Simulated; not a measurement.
## A 2x2 cell of the 1x1 (111) surface of rock-salt TiN (cut with top plane N), relaxed from a rattled start

Host crystal: rock-salt TiN, a metal or without a clear band gap (PBE).

The numbers are results of PBE (plane waves to 420 eV, PAW), not measurements.

Model: 28-atom slab with N on both faces, so its composition is Ti3N4 and not TiN (its gap is no property of TiN), 6.9 Å thick at the start (thin: gaps and levels are the slab's own), 5x5x1 mesh, Fermi-Dirac 0.1 eV, dipole correction, 12 atoms held, the rest relaxed; no symmetry held; no spin, no spin-orbit, no U.

- gap of the slab on its k-mesh = 1.08 eV
- highest filled level below the top vacuum level = 7.65 eV
- energy released by relaxation from the rattled start (set by the size of the rattle, not the relaxation energy of a cut surface) = 0.58 eV
- energy gained against the symmetric clean supercell = 0.000 eV
- cost = very roughly 7 core-minutes
